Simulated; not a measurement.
Formation energy of the localised charge states of Fe on the Si site (Fe_Si) in beta Si3N4 (start: the Si(1) site; 84-site cell, 2×2×2 shifted sampling) against the Fermi level, N-rich (Δμ(Si) = -2.47 eV, Δμ(Fe) = -0.085 eV, bounded by Fe3N (P6_322); only phases computed here count, gases as isolated molecules at 0 K). Calculation: PBE, PAW (plane waves to 420 eV).

Charges with a result: +1, 0, −1, −2. Others weren't obtained, and one of them could lie lower, also by skipping a charge.

Set-up: 84-site cell; 2×2×2 shifted k-points; host gap 4.25 eV; charged states image-corrected; no Hubbard U; not converged in cell size; flagged in the runs: a host whose relaxation on this sampling wasn't shown to rest, host ions not shown at rest.

| E_F − E_VBM (eV) | q = +1 | q = 0 | q = −1 | q = −2 |
|---|---|---|---|---|
| 0.00 | 2.19 | 2.47 | 3.25 | 6.28 |
| 0.53 | 2.72 | 2.47 | 2.72 | 5.22 |
| 1.06 | 3.25 | 2.47 | 2.19 | 4.15 |
| 1.60 | 3.78 | 2.47 | 1.66 | 3.09 |
| 2.13 | 4.32 | 2.47 | 1.13 | 2.03 |
| 2.66 | 4.85 | 2.47 | 0.60 | 0.96 |
| 3.19 | 5.38 | 2.47 | 0.06 | -0.10 |
| 3.72 | 5.91 | 2.47 | -0.47 | -1.16 |
| 4.25 | 6.44 | 2.47 | -1.00 | -2.23 |

Crossings of the lowest lines: (+1/0) at 0.29 eV; (0/−1) at 0.78 eV; (−1/−2) at 3.02 eV.
